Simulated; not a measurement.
**Band gap of LaF3 (P6₃/mmc, No. 194, 8 atoms in the cell; start mp-8354; a measured phase of this formula has another space group) at several levels of theory**

No measured value is used here.

| level (code) | value (eV) | cell (Å³/atom) |
|---|---|---|
| LDA | 6.16 | 12.97 |
| PBEsol | 6.03 | 13.45 |
| r²SCAN | 6.76 | 13.75 |
| r²SCAN-D4 | 6.79 | 13.67 |
| r²SCAN+rVV10 | 6.84 | 13.59 |
| HSE06 | 9.42 | 13.75 |
| PBE0 | 10.23 | 13.75 |

Computed values are for a static lattice. Levels without +SOC have no spin–orbit coupling; where heavier elements are present it shifts gaps, mostly down, and can invert bands.  LDA, PBEsol, r²SCAN, r²SCAN-D4, r²SCAN+rVV10, HSE06, PBE0: the gap is read on the k mesh or supercell of the run alone and can be too large. LDA, PBEsol, r²SCAN, r²SCAN-D4, r²SCAN+rVV10: the relaxation could not lower the start's symmetry, so the cell can be a saddle point above a distorted one. Values are at the level's own equilibrium cell; HSE06 at the r²SCAN cell; PBE0 at the r²SCAN cell. K meshes differ between the levels. The program's density-functional and Hartree–Fock values are scalar-relativistic unless marked +SOC, with PAW data made under PBE.

A start named mp-… is a Materials Project structure, which need not be a measured phase.

The program is a quantum-chemistry and plane-wave code.
